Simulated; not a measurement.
For BaF₂ (model structure, started from the HfO2 type, Fm-3m, No. 225, 12 atoms in the cell), LDA (PAW) gives:

equilibrium lattice constant a: 6.045 Å
cohesive energy: 6.01 eV/atom
band gap: 6.76 eV

Task: What does r²SCAN+rVV10 (plane waves, PAW) give for the same quantities?

Result: 
- lattice constant a: 6.163 Å (grows by 2.0 %)
- cohesive energy: 5.56 eV/atom (drops by 0.45 eV/atom)
- band gap: 7.30 eV (goes up by 0.54 eV)

Changes are worked out from the printed values.

Unless a cell is named, each level is at its own relaxed cell (LDA 18.41, r²SCAN+rVV10 19.51 Å³/atom).

Spin–orbit coupling is included only where a level's name says +SOC; with heavier elements it mostly lowers gaps and can invert bands. Density-functional gaps are differences of (generalised) Kohn–Sham levels.

The program's density-functional and Hartree–Fock values are scalar-relativistic unless marked +SOC, with PAW data made under PBE.

A model structure was made by putting elements into a prototype or built by hand; here it ended with the formula and space group of a phase in our tables.
